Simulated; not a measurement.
The parent structure is HgS in the zinc blende structure (space group F-43m, No. 216; a = 5.9916 Å). Axes: x, y, z lie along the cube axes.

The values are results of PBE, spin-orbit coupling left out, not measurements.

Before the change:

- Pressure: 0.0 GPa
- Shortest interatomic distance: 2.594 Å
- Band gap: zero

It is then changed as follows: uniaxial strain ε_zz = +2.00 %, all other strain components held at zero; the atoms relax in the strained cell.

Problem. How does this affect the energy relative to the base?

Solution. The energy goes up by 2.0 meV/atom.

Problem. What does the calculation give for the pressure after the change?

Solution. The pressure (mean of the normal stresses, compression positive) goes from zero to -1.0 GPa.

Problem. What happens to the shortest interatomic distance?

Solution. The shortest interatomic distance grows by 0.0174 Å (2.594 Å → 2.612 Å).

Problem. How does this affect the band gap?

Solution. The band gap remains zero.

A case with no gap was solved on a k-mesh chosen for an insulator, which is coarse for it. Spin-orbit coupling, missing from the scalar runs, can matter with Hg. No phonon test of stability was made. The final runs are not spin-polarised. A zero or small gap of HgS can be the functional's error rather than a property of the material.
